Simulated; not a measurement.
```xyz
24
Lattice="0.0000 0.0000 -6.0198 0.0000 6.6609 0.0000 6.6610 0.0000 0.0000" Properties=species:S:1:pos:R:3 pbc="T T T"
Hf     0.0000     0.0000     0.0023
Zr     3.3305     3.3304    -3.0122
Zr     0.0000     3.3304    -4.5125
Hf     3.3305     0.0000    -1.5072
Si     3.3305     0.0000    -4.5186
Si     0.0000     3.3304    -1.5012
Si     0.0000     0.0000    -3.0062
Si     3.3305     3.3304    -0.0038
O      3.3305     2.1007    -1.0860
O      0.0000     5.4395    -4.0995
O      4.5567     0.0000    -5.6062
O      1.2249     3.3304    -2.5889
O      6.6610     1.2213    -4.0995
O      3.3305     4.5602    -1.0860
O      2.1043     0.0000    -5.6062
O      5.4361     3.3304    -2.5889
O      3.3305     1.2213    -3.4252
O      0.0000     4.5602    -0.4190
O      1.2262     0.0000    -1.9185
O      4.5554     3.3304    -4.9359
O      3.3305     5.4395    -3.4252
O      0.0000     2.1007    -0.4190
O      2.1056     3.3304    -4.9359
O      5.4348     0.0000    -1.9185
```

The mixing enthalpy is taken against the end members in the zircon type (which need not be the stable form of HfO4Si and ZrO4Si), relaxed in the same cell and mesh.

Methods: PBE (plane waves to 420 eV, PAW); PBE with spin-orbit coupling (plane waves to 420 eV, PAW); HSE06 (plane waves to 420 eV, PAW). Geometries and values that name no level are of the first. Values not marked SOC have no spin–orbit coupling; PBE gaps are too small against experiment. Its k-point mesh 4×4×4, Fermi–Dirac width 0.01 eV. HSE06 ran on meshes of its own (3×3×3); its edges and gaps are taken over the mesh and over extra points off it, mostly where PBE has its edges.

Q: Give the composition and order of this alloy cell, and its volume, bond lengths, mixing enthalpy and gap.

A: A 24-atom cell of (Hf,Zr)SiO4 started in the zircon structure, site fractions Hf 0.500, Zr 0.500, short-range order 0.00 in the first shell of the mixed sites (0 is random, a negative value favours unlike neighbours), space group Pmma at the end, an ordered arrangement that its symmetry holds.
The volume per atom is 11.13 Å³ and the Hf–O bonds is 2.210 Å on average, from 2.143 to 2.279 (16). The O–Zr bonds is 2.216 Å on average, from 2.148 to 2.285 (16) and the O–Si bonds comes out as 1.639 Å on average, from 1.638 to 1.639 (16). The nearest Hf–Si distance (not a bond: the two share oxygen neighbours) is 3.010 Å on average, from 3.008 to 3.011 (4). The mixing enthalpy per site of the mixed sublattice is 1 meV and the departure of the mean lattice parameter from Vegard's line is under 0.15 %, inside the noise of the relaxations. The PBE gap over the mesh and listed points off it is 4.64 eV, the HSE06 gap (3×3×3 mesh) is 6.39 eV and the PBE+SOC gap on the 4×4×4 mesh alone is 4.67 eV, which can't be set against the PBE gap to read off a spin–orbit shift, as the points differ.
